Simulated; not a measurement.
## Rb: thickness series

Base system: Rb in the bcc (W type) structure (space group Im-3m, No. 229; a = 5.671 Å). Axes: x, y, z lie along the cube axes.

Free-standing slabs (1 atom(s) a layer) normal to [110] with 15 Å of vacuum; in-plane cell held at bulk.

All numbers come from PBE/PAW, scalar-relativistic without spin-orbit coupling, earlier PAW set.

Notes on the quantities. layer's space group: with vacuum.

```tsv
change	layer's space group	thickness between the outermost nuclei
1 layer	Cmmm (No. 65)	–
2 layers	Cmme (No. 67)	4.01 Å
3 layers	Cmmm (No. 65)	8.02 Å
4 layers	Cmme (No. 67)	12.03 Å
5 layers	Cmmm (No. 65)	16.04 Å
6 layers	Cmme (No. 67)	20.05 Å
7 layers	Cmmm (No. 65)	24.06 Å
```

Whether these cells are dynamically stable was not tested. All final runs are without spin polarisation.
